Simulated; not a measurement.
Zinc blende GaN held on (001) zinc blende AlN (both are wurtzite in their stable form) takes an in-plane strain of -3.20 % and relaxes by +3.18 % along the normal; a/√2 of the free crystal is 3.216 Å.

Level of theory: PBE (plane waves to 420 eV, PAW). Spin–orbit coupling is left out. Its k-point mesh 10×10×7, Fermi–Dirac width 0.01 eV.

Problem. Find the Poisson ratio that this response implies and the critical thickness by Matthews and Blakeslee for 60° dislocations in a single layer, h = b (1 − ν/4) [ln(h/b) + 1] / [4π f (1 + ν)].

Solution. ε⊥/ε∥ = −2ν/(1 − ν) gives ν = 0.33 (an average over this finite strain, with about 0.1 % of mesh error in the strains). With b = a/√2 = 3.22 Å and f = 0.0320, iteration ends at h ≈ 13 Å. The formula is an equilibrium bound; grown layers often stay strained beyond it.
